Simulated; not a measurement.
Y: response to strain

Start from Y in the hcp (Mg type) structure (space group P6_3/mmc, No. 194; a = 3.681 Å, c = 5.721 Å; relaxed with 0.1 eV smearing). Axes: x lies along a and z along c of the hexagonal cell.

Strains are applied to the cell and any free atomic positions relax; under biaxial strain the out-of-plane vector relaxes too.

Calculations: r2SCAN, without spin-orbit coupling, earlier PAW set.

Candidates:
(a) biaxial strain −2.54 %, plane normal [001], relaxed out of plane
(b) biaxial strain −0.72 %, plane normal [001], relaxed out of plane
(c) biaxial strain −3.02 %, plane normal [001], relaxed out of plane

### Question
Order them by out-of-plane strain, lowest first.

### Answer
(b) biaxial strain −0.72 %, plane normal [001], relaxed out of plane (+0.39 %), (a) biaxial strain −2.54 %, plane normal [001], relaxed out of plane (+1.45 %), (c) biaxial strain −3.02 %, plane normal [001], relaxed out of plane (+1.76 %)

No phonon test of stability was made. The final runs are not spin-polarised.
